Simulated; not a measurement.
CsCl (Pm-3m), r2SCAN, rigid bands: Condition of this run: functional r2SCAN on the same cell. band gap 5.86 eV, N_c = 2.68e19 cm⁻³ and N_v = 3.75e20 cm⁻³ at 300 K, conductivity masses of 0.607 mₑ (electrons) and 3.24 mₑ (holes). Take k_BT = 0.02585 eV.

### Question
Find the intrinsic carrier density and the intrinsic Fermi level.

### Answer
n_i = √(N_c N_v) exp(−E_g/2k_BT) = 1.00e20 × exp(−113.34) = 6.0e-30 cm⁻³. The level lies (k_BT/2) ln(N_v/N_c) = 34 meV from mid-gap (positive towards the conduction band). Each 0.1 eV added to the gap lowers n_i by a factor of 6.9.

### Question
What thermal injection velocity √(2k_BT/πm) limits a ballistic channel?

### Answer
6.91e6 cm/s for electrons and 2.99e6 cm/s for holes, a ratio of √(m_h/m_e) = 2.31, for dilute carriers.

### Question
A film of it is 3 nm thick. Estimate the confinement energies in an infinite well.

### Answer
ħ²π²/(2m t²) = 0.376 eV·nm²/(m/mₑ × t²) gives 68.8 meV for electrons and 12.9 meV for holes, so the gap would widen to about 5.94 eV. Finite barriers and nonparabolic bands lower this, and with several valleys or bands the heaviest mass along the normal sets the lowest level, not this average.

Rigid, parabolic bands with the computed gap; masses take one relaxation time for all states. Spin-orbit coupling is left out; where it splits the top of the valence band, N_v and the p-type Seebeck coefficient come out somewhat high without it. Geometry: cell and atoms relaxed with PBEsol.
